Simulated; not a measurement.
A structure of arsenene on arsenene on arsenene on arsenene on arsenene on arsenene (facing As atop As, which symmetry holds and which is mostly a maximum against sliding; arsenene a predicted or substrate-bound sheet, here free) off equilibrium:

```xyz
12
Lattice="3.5718 0.0000 0.0000 -1.7859 3.0933 0.0000 0.0000 0.0000 43.1500" Properties=species:S:1:pos:R:3 pbc="T T T"
As     0.0000     2.0622     9.0000
As     1.7859     1.0311    10.4000
As     1.7859     1.0311    13.7500
As     0.0000     0.0000    15.1500
As    -1.7859     3.0933    18.5000
As     0.0000     2.0622    19.9000
As     0.0000     2.0622    23.2500
As     1.7859     1.0311    24.6500
As     1.7859     1.0311    28.0000
As     1.7859     3.0933    29.4000
As     1.7859     3.0933    32.7500
As     0.0000     2.0622    34.1500
```

All values below come from PBE+D3(BJ) (plane waves to 420 eV, PAW). Spin–orbit coupling is left out. Its k-point mesh 9×9×1, Fermi–Dirac width 0.01 eV. A dipole correction is on.

### Question
What forces act on the atoms (eV/Å, in the order given)?

### Answer
```json
[
 {"atom": "As1", "Fx": "0.000", "Fy": "0.000", "Fz": "-0.003"},
 {"atom": "As2", "Fx": "0.000", "Fy": "0.000", "Fz": "-0.175"},
 {"atom": "As3", "Fx": "0.000", "Fy": "0.000", "Fz": "0.169"},
 {"atom": "As4", "Fx": "0.000", "Fy": "0.000", "Fz": "-0.103"},
 {"atom": "As5", "Fx": "0.000", "Fy": "0.000", "Fz": "0.142"},
 {"atom": "As6", "Fx": "0.000", "Fy": "0.000", "Fz": "-0.121"},
 {"atom": "As7", "Fx": "0.000", "Fy": "0.000", "Fz": "0.121"},
 {"atom": "As8", "Fx": "0.000", "Fy": "0.000", "Fz": "-0.142"},
 {"atom": "As9", "Fx": "0.000", "Fy": "0.000", "Fz": "0.103"},
 {"atom": "As10", "Fx": "0.000", "Fy": "0.000", "Fz": "-0.169"},
 {"atom": "As11", "Fx": "0.000", "Fy": "0.000", "Fz": "0.175"},
 {"atom": "As12", "Fx": "0.000", "Fy": "0.000", "Fz": "0.003"}
]
```
